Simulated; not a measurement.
**GaAs (zinc blende type) under epitaxial strain on (001)**

In-plane vectors held, the normal and the atoms relaxed at PBE; strains carry about 0.1 % of mesh error. Materials are held in the type named, stable or not.

Values marked by level come from PBE (plane waves to 420 eV, PAW); r2SCAN (plane waves to 500 eV, PAW); PBE with spin-orbit coupling (plane waves to 420 eV, PAW); HSE06 (plane waves to 420 eV, PAW); HSE06 with spin-orbit coupling (plane waves to 420 eV, PAW). Geometries and values that name no level are of the first. Values not marked SOC have no spin–orbit coupling; PBE gaps are too small against experiment. HSE06 ran on meshes of its own (5×5×4, 4×4×3); its edges and gaps are taken over the mesh and over extra points off it, mostly where PBE has its edges.

```json
[
 {"in-plane lattice of": "AlAs -3 %", "strain a1 (%)": "-3.28", "strain a2 (%)": "-3.28", "strain along the normal (%)": "+2.63", "PBE gap (eV)": "0.31", "HSE06 gap (eV)": "1.19", "HSE06+SOC gap (eV)": "1.09"},
 {"in-plane lattice of": "GaP +2 %", "strain a1 (%)": "-2.24", "strain a2 (%)": "-2.24", "strain along the normal (%)": "+1.79", "PBE gap (eV)": "0.27", "HSE06 gap (eV)": "1.14", "HSE06+SOC gap (eV)": "1.04"},
 {"in-plane lattice of": "Ge -2 %", "strain a1 (%)": "-1.64", "strain a2 (%)": "-1.64", "strain along the normal (%)": "+1.30", "PBE gap (eV)": "0.24", "HSE06 gap (eV)": "1.11", "HSE06+SOC gap (eV)": "1.01"},
 {"in-plane lattice of": "AlAs -1 %", "strain a1 (%)": "-1.28", "strain a2 (%)": "-1.28", "strain along the normal (%)": "+1.01", "PBE gap (eV)": "0.23", "HSE06 gap (eV)": "1.09", "HSE06+SOC gap (eV)": "0.99"},
 {"in-plane lattice of": "AlAs", "strain a1 (%)": "-0.28", "strain a2 (%)": "-0.28", "strain along the normal (%)": "+0.19", "PBE gap (eV)": "0.18", "HSE06 gap (eV)": "1.03", "HSE06+SOC gap (eV)": "0.93"},
 {"in-plane lattice of": "ZnSe", "strain a1 (%)": "-0.22", "strain a2 (%)": "-0.22", "strain along the normal (%)": "+0.12", "PBE gap (eV)": "0.18", "HSE06 gap (eV)": "1.03", "HSE06+SOC gap (eV)": "–"},
 {"in-plane lattice of": "Ge", "strain a1 (%)": "+0.37", "strain a2 (%)": "+0.37", "strain along the normal (%)": "-0.35", "PBE gap (eV)": "0.11", "HSE06 gap (eV)": "0.94", "HSE06+SOC gap (eV)": "0.85"},
 {"in-plane lattice of": "AlAs +2 %", "strain a1 (%)": "+1.71", "strain a2 (%)": "+1.71", "strain along the normal (%)": "-1.45", "PBE gap (eV)": "0.00", "HSE06 gap (eV)": "0.71", "HSE06+SOC gap (eV)": "0.65"},
 {"in-plane lattice of": "GaAs +2 %", "strain a1 (%)": "+2.03", "strain a2 (%)": "+2.03", "strain along the normal (%)": "-1.73", "PBE gap (eV)": "0.00", "HSE06 gap (eV)": "0.66", "HSE06+SOC gap (eV)": "0.60"},
 {"in-plane lattice of": "GaAs +3 %", "strain a1 (%)": "+3.03", "strain a2 (%)": "+3.03", "strain along the normal (%)": "-2.58", "PBE gap (eV)": "0.00", "HSE06 gap (eV)": "0.50", "HSE06+SOC gap (eV)": "0.45"},
 {"in-plane lattice of": "InP", "strain a1 (%)": "+3.74", "strain a2 (%)": "+3.74", "strain along the normal (%)": "-3.25", "PBE gap (eV)": "0.00", "HSE06 gap (eV)": "0.39", "HSE06+SOC gap (eV)": "0.35"},
 {"in-plane lattice of": "InP +1 %", "strain a1 (%)": "+4.78", "strain a2 (%)": "+4.78", "strain along the normal (%)": "-4.17", "PBE gap (eV)": "0.00", "HSE06 gap (eV)": "0.23", "HSE06+SOC gap (eV)": "0.19"}
]
```
